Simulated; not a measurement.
Consider LiNbO2 (space group P6_3/mmc, No. 194; a = 2.892 Å, c = 10.393 Å).

Perturbation: a hydrostatic pressure of 3 GPa.

Levels (PAW): PBEsol (420 eV, spin-orbit coupling left out); PBEsol+SOC (420 eV, noncollinear with spin-orbit coupling).

The geometry is relaxed with PBEsol.

| Quantity | Value |
|---|---|
| PBEsol band gap | 1.68 eV |
| PBEsol gap character | direct at Γ |
| PBEsol width of the top valence band | 1.45 eV |

Question: Predict the band gap, gap character and width of the top valence band from PBEsol+SOC.

Answer: The band gap drops by 0.05 eV (1.68 eV → 1.63 eV); the gap character remains direct at Γ; the width of the top valence band hardly moves (1.45 eV against 1.44 eV).

Single points use the geometry relaxed with PBEsol. The spin-orbit shifts are approximate. Load acts through the strain it causes; cell and atoms are relaxed under it. No phonon test of stability was made.
